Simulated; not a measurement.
**PBE against r2SCAN: Mg2Si, pressure 30 GPa**

The reference is Mg₂Si (space group Fm-3m, No. 225; a = 6.365 Å).

(Cell as relaxed with PBE.)

Levels (PAW): PBE (420 eV, scalar-relativistic without spin-orbit coupling); r2SCAN (500 eV, no SOC).

Each level relaxes its own structure.

```csv
base,PBE,r2SCAN
volume per atom,21.49 Å³,21.22 Å³
lattice parameter a,12.028 bohr,11.977 bohr
band gap,0.22 eV,0.45 eV
```

Perturbation: a hydrostatic pressure of 30 GPa.

```
quantity              PBE    r2SCAN
---------------  --------  --------
volume per atom  15.85 Å³  15.84 Å³
band gap             zero      zero
```

Under 30 GPa both levels close the band gap; without pressure they differ, 0.22 eV with PBE against 0.45 eV with r2SCAN. Neither level is exact; r2SCAN is the comparison here, not a measurement.

The mesh was chosen for an insulator and is coarse for the gapless case. Load acts through the strain it causes; cell and atoms are relaxed under it. No phonon test of stability was made. The cubic Fm-3m structure is kept at 30 GPa, where real Mg2Si has already changed to denser phases; these were not computed. The final runs are not spin-polarised. Gaps under 0.05 eV, about the width of the smearing, are given as zero. The zero or small gap of Mg2Si and Mg2Si under pressure 30 GPa can change with the level of theory.
